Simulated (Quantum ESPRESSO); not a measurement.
**A self-consistent single point of MgCd₃ (P6_3/mmc, 8 atoms in the cell) with Quantum ESPRESSO**

Method of the run: PBEsol, GBRV 1.5 ultrasoft (PBESOL) pseudopotentials (plane waves; Quantum ESPRESSO).

Input as run:

```fortran
&CONTROL
  calculation = 'scf'
  outdir = './tmp/'
  pseudo_dir = './'
  tprnfor = .true.
  tstress = .true.
/
&SYSTEM
  ibrav = 0
  nat = 8
  ntyp = 2
  ecutwfc = 40
  ecutrho = 200
  occupations = 'smearing'
  smearing = 'marzari-vanderbilt'
  degauss = 0.0036749
/
&ELECTRONS
  conv_thr = 1.0d-9
  mixing_beta = 0.7
/
ATOMIC_SPECIES
Mg    24.3050  mg_pbesol_v1.4.uspp.F.UPF
Cd   112.4140  cd_pbesol_v1.uspp.F.UPF
CELL_PARAMETERS {angstrom}
   6.3317101678     0.0000000000     0.0000000000
  -3.1658550839     5.4834218547     0.0000000000
   0.0000000000     0.0000000000     4.8544700000
ATOMIC_POSITIONS {crystal}
Mg    0.6666666667    0.3333333333    0.7500000000
Mg    0.3333333333    0.6666666667    0.2500000000
Cd    0.6659800000    0.8329900000    0.7500000000
Cd    0.3340200000    0.1670100000    0.2500000000
Cd    0.8329900000    0.6659800000    0.2500000000
Cd    0.1670100000    0.3340200000    0.7500000000
Cd    0.1670100000    0.8329900000    0.7500000000
Cd    0.8329900000    0.1670100000    0.2500000000
K_POINTS {automatic}
4 4 5  0 0 0
```

Output (repeated stretches shortened):

```
     Message from routine setup:
     using ibrav=0 with symmetry is DISCOURAGED, use correct ibrav instead
     G-vector sticks info
     --------------------
     sticks:   dense  smooth     PW     G-vecs:    dense   smooth      PW
     Sum        1969    1573    439                54317    38989    5845

     bravais-lattice index     =            0
     lattice parameter (alat)  =      11.9652  a.u.
     unit-cell volume          =    1137.3945 (a.u.)^3
     number of atoms/cell      =            8
     number of atomic types    =            2
     number of electrons       =        92.00
     number of Kohn-Sham states=           55
     kinetic-energy cutoff     =      40.0000  Ry
     charge density cutoff     =     200.0000  Ry
     scf convergence threshold =      1.0E-09
     mixing beta               =       0.7000
     number of iterations used =            8  plain     mixing
     Exchange-correlation= SLA  PW   PSX  PSC
                           (   1   4  10   8   0   0   0)

     crystal axes: (cart. coord. in units of alat)
               a(1) = (   1.000000   0.000000   0.000000 )
               a(2) = (  -0.500000   0.866025   0.000000 )
               a(3) = (   0.000000   0.000000   0.766692 )

     reciprocal axes: (cart. coord. in units 2 pi/alat)
               b(1) = (  1.000000  0.577350 -0.000000 )
               b(2) = (  0.000000  1.154701  0.000000 )
               b(3) = (  0.000000 -0.000000  1.304305 )

     ./mg_pbesol_v1.4.uspp.F.UPF
     Pseudo is Ultrasoft, Zval = 10.0
     Using radial grid of  821 points,  7 beta functions with:
     Q(r) pseudized with  8 coefficients,  rinner =    1.200   1.200   1.200
                                                       1.200   1.200

     ./cd_pbesol_v1.uspp.F.UPF
     Pseudo is Ultrasoft + core correction, Zval = 12.0
     Using radial grid of  889 points,  6 beta functions with:
     Q(r) pseudized with  6 coefficients,  rinner =    1.000   1.000   1.000
                                                       1.000   1.000

     atomic species   valence    mass     pseudopotential
     Mg               10.00    24.30500     Mg( 1.00)
     Cd               12.00   112.41400     Cd( 1.00)

     24 Sym. Ops., with inversion, found (12 have fractional translation)

   Cartesian axes

     site n.     atom                  positions (alat units)
         1        Mg     tau(   1) = (   0.5000000   0.2886751   0.5750188  )
         2        Mg     tau(   2) = (  -0.0000000   0.5773503   0.1916729  )
         3        Cd     tau(   3) = (   0.2494850   0.7213905   0.5750188  )
         4        Cd     tau(   4) = (   0.2505150   0.1446349   0.1916729  )
         5        Cd     tau(   5) = (   0.5000000   0.5767556   0.1916729  )
         6        Cd     tau(   6) = (   0.0000000   0.2892698   0.5750188  )
         7        Cd     tau(   7) = (  -0.2494850   0.7213905   0.5750188  )
         8        Cd     tau(   8) = (   0.7494850   0.1446349   0.1916729  )

     number of k points=    12  Marzari-Vanderbilt smearing, width (Ry)=  0.0037
                       cart. coord. in units 2pi/alat
        k(    1) = (   0.0000000   0.0000000   0.0000000), wk =   0.0250000
        k(    2) = (   0.0000000   0.0000000   0.2608610), wk =   0.0500000
        k(    3) = (   0.0000000   0.0000000   0.5217221), wk =   0.0500000
   [... 9 lines left out ...]

     Dense  grid:    54317 G-vectors     FFT dimensions: (  54,  54,  48)

     Smooth grid:    38989 G-vectors     FFT dimensions: (  50,  50,  40)

     Initial potential from superposition of free atoms

     starting charge      88.3993, renormalised to      92.0000

     negative rho (up, down):  1.239E-01 0.000E+00

     Self-consistent Calculation

     iteration #  1     ecut=    40.00 Ry     beta= 0.70
     Davidson diagonalization with overlap
     ethr =  1.00E-02,  avg # of iterations =  3.4

     negative rho (up, down):  1.157E-01 0.000E+00

     total energy              =    -936.69447008 Ry
     estimated scf accuracy    <       1.41275709 Ry

     iteration #  2     ecut=    40.00 Ry     beta= 0.70
     Davidson diagonalization with overlap
     ethr =  1.54E-03,  avg # of iterations =  2.0

     negative rho (up, down):  1.207E-01 0.000E+00

     total energy              =    -937.13888186 Ry
     estimated scf accuracy    <       0.28343554 Ry

     iteration #  3     ecut=    40.00 Ry     beta= 0.70
     Davidson diagonalization with overlap
     ethr =  3.08E-04,  avg # of iterations =  2.7

     negative rho (up, down):  1.210E-01 0.000E+00

     total energy              =    -937.19811801 Ry
     estimated scf accuracy    <       0.00612691 Ry

   [... 6 blocks of this kind left out ...]

     iteration # 10     ecut=    40.00 Ry     beta= 0.70
     Davidson diagonalization with overlap
     ethr =  6.05E-12,  avg # of iterations =  2.7

     negative rho (up, down):  1.217E-01 0.000E+00

     total energy              =    -937.19959633 Ry
     estimated scf accuracy    <          1.6E-09 Ry

     iteration # 11     ecut=    40.00 Ry     beta= 0.70
     Davidson diagonalization with overlap
     ethr =  1.73E-12,  avg # of iterations =  4.6

     negative rho (up, down):  1.217E-01 0.000E+00

     End of self-consistent calculation

          k = 0.0000 0.0000 0.0000 (  4819 PWs)   bands (ev):

   -65.7683 -65.7683 -32.7286 -32.7284 -32.7257 -32.7257 -32.7254 -32.7254
     0.8562   0.8724   0.9298   0.9298   0.9753   1.1212   1.1751   1.1751
     1.1851   1.1851   1.2089   1.3960   1.3960   1.5858   1.6357   1.6357
     1.6428   1.7431   1.7431   1.7701   1.8012   1.8012   1.8880   1.8880
     1.9981   1.9981   2.0614   2.0614   2.1219   2.2218   2.3022   7.4321
     7.4321   7.4793   7.4793   7.5901   7.8425   8.4303  10.3046  13.4536
    13.4536  13.9057  13.9057  14.0310  14.2087  14.8820  14.8820

          k = 0.0000 0.0000 0.2609 (  4819 PWs)   bands (ev):

   -65.7683 -65.7683 -32.7286 -32.7284 -32.7256 -32.7256 -32.7255 -32.7255
     0.7883   0.8915   0.9767   0.9767   1.0619   1.0707   1.0707   1.2133
     1.2431   1.2431   1.2977   1.3177   1.3177   1.3658   1.7403   1.7403
     1.7419   1.7419   1.7864   1.7930   1.7930   1.8729   1.8729   1.8971
     1.8971   2.0044   2.0927   2.1965   2.1965   2.2159   2.2219   6.3520
     7.6332   7.6332   7.7666   7.7666   7.8774   8.3753  11.5683  11.5683
    12.1216  12.1216  12.3934  12.6397  13.0118  17.1241  17.2918

   [... 10 blocks of this kind left out ...]

     the Fermi energy is    10.6855 ev

!    total energy              =    -937.19959633 Ry
     estimated scf accuracy    <          1.2E-10 Ry
     smearing contrib. (-TS)   =      -0.00018563 Ry
     internal energy E=F+TS    =    -937.19941070 Ry

     The total energy is F=E-TS. E is the sum of the following terms:
     one-electron contribution =    -304.18426876 Ry
     hartree contribution      =     221.19726845 Ry
     xc contribution           =    -267.43372950 Ry
     ewald contribution        =    -586.77868090 Ry

     convergence has been achieved in  11 iterations

     negative rho (up, down):  1.217E-01 0.000E+00

     Forces acting on atoms (cartesian axes, Ry/au):

     atom    1 type  1   force =     0.00000000    0.00000000   -0.00000000
     atom    2 type  1   force =     0.00000000   -0.00000000    0.00000000
     atom    3 type  2   force =     0.00090948    0.00052509   -0.00000000
     atom    4 type  2   force =    -0.00090948   -0.00052509   -0.00000000
     atom    5 type  2   force =     0.00000000    0.00105018    0.00000000
     atom    6 type  2   force =     0.00000000   -0.00105018   -0.00000000
     atom    7 type  2   force =    -0.00090948    0.00052509    0.00000000
     atom    8 type  2   force =     0.00090948   -0.00052509    0.00000000

     Total force =     0.002572     Total SCF correction =     0.000087

     negative rho (up, down):  1.217E-01 0.000E+00
          total   stress  (Ry/bohr**3)                   (kbar)     P=      -17.13
  -0.00014688   0.00000000  -0.00000000          -21.61        0.00       -0.00
   0.00000000  -0.00014688  -0.00000000            0.00      -21.61       -0.00
  -0.00000000  -0.00000000  -0.00005555           -0.00       -0.00       -8.17

   JOB DONE.
```

The run converged in 11 iterations.

The starting cell comes from a database of computed structures (which also holds hypothetical and non-ambient phases and stackings), without a prior relaxation at this level.

Cost on one core of a shared machine: roughly 90 s.
